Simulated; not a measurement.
Computed paths: Y vacancy in YPd3 (Pm-3m), neutral cell

Defect: Y vacancy in YPd3 (Pm-3m), neutral cell. The numbers are results of PBE, PAW (plane waves to 420 eV), not measurements.

Cell of 32 host sites held at the relaxed PBE lattice; a 2×2×2 k-point mesh shifted by half a step; Fermi-Dirac width 0.10 eV, spin-restricted; finite-size errors left in. Energies are static. Forms of the defect that were not tried may lie lower. The order of the sites in energy changes with the mesh.

Barriers: single points on a 4×4×4 k-point mesh shifted by half a step at the bands' geometries (they differ from the bands' own by up to 0.33 eV, and are uncertain by about as much).

| Route | Start site over the lowest site run (eV) | Hop (Å) | Forward barrier (eV) | Backward barrier (eV) | Neighbours at the start | Neighbours at the saddle | Saddle order | Forward, on the band's own sampling (eV) |
|---|---|---|---|---|---|---|---|---|
| one Pd neighbour of the other sublattice jumps into the vacancy and becomes an antisite | 0.00 | 2.81 | 0.85 | 0.77 | 4 Pd at 2.84, 4 Pd at 2.96; 2 Y at 2.92, Y at 2.99 Å | 4 Pd at 2.63, 2 Pd at 3.19; 2 Y at 3.15 Å | first order | 0.82 |

Paths come from nudged elastic bands with a climbing image.  

The whole set of runs took roughly 1.5 core-hours.
